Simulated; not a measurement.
Start of a relaxation of BaF2 (1 1 1) on rock-salt PbTe (1 1 1) (film strained to the substrate, faces as cut), prepared with a machine-learned potential:

```
CELL_PARAMETERS angstrom
      4.64655     0.00000    -0.01159
     -2.32328     4.02403    -0.06520
      1.08940    -1.86085    30.38570
ATOMIC_POSITIONS crystal
  Pb 0.17752 0.82095 0.08672
  Pb 0.52141 0.54314 0.21603
  Pb 0.86756 0.29639 0.34439
  Pb 0.24750 0.09958 0.47361
  Te 0.50586 0.46286 0.03752
  Te 0.85076 0.18065 0.16476
  Te 0.19474 0.92753 0.29220
  Te 0.56856 0.72702 0.42019
  Ba 0.07152 0.60819 0.59121
  Ba 0.76234 0.03568 0.70760
  Ba 0.43627 0.43709 0.82371
  Ba 0.10718 0.82262 0.93620
  F  0.39107 0.24981 0.56350
  F  0.74048 0.95816 0.61586
  F  0.09258 0.68162 0.67456
  F  0.43211 0.38323 0.72651
  F  0.76793 0.08687 0.79193
  F  0.10389 0.78188 0.84536
  F  0.43823 0.47343 0.90660
  F  0.77554 0.16218 0.94911
```

Calculation: PBE (plane waves to 420 eV, PAW). No spin–orbit coupling; the runs are not spin-polarised. Its k-point mesh 6×6×1, Fermi–Dirac width 0.05 eV.

Held fixed: cell quantities a, b, gamma; free forces relaxed under 0.04 eV/Å.

**Question.** What does it relax into, and how much energy is released?

**Answer.** The energy falls by 0.145 eV, and the end has space group P1.

```
CELL_PARAMETERS angstrom
      4.64640    -0.00048    -0.03961
     -2.32317     4.02436    -0.04585
      0.90801    -1.80869    31.06144
ATOMIC_POSITIONS crystal
  Pb 0.15584 0.86262 0.08738
  Pb 0.51136 0.60762 0.21796
  Pb 0.86831 0.35051 0.34740
  Pb 0.23511 0.09822 0.47696
  Te 0.48184 0.50194 0.03774
  Te 0.83691 0.24513 0.16771
  Te 0.19213 0.98614 0.29703
  Te 0.54943 0.72778 0.42635
  Ba 0.07557 0.60165 0.59579
  Ba 0.75951 0.99949 0.70705
  Ba 0.44426 0.39755 0.81912
  Ba 0.12850 0.79478 0.92924
  F  0.40868 0.25569 0.56545
  F  0.74694 0.94954 0.61781
  F  0.08745 0.64808 0.67601
  F  0.42925 0.34508 0.72787
  F  0.77240 0.04642 0.78841
  F  0.11425 0.74373 0.84151
  F  0.45775 0.44330 0.89910
  F  0.79755 0.13360 0.94169
```
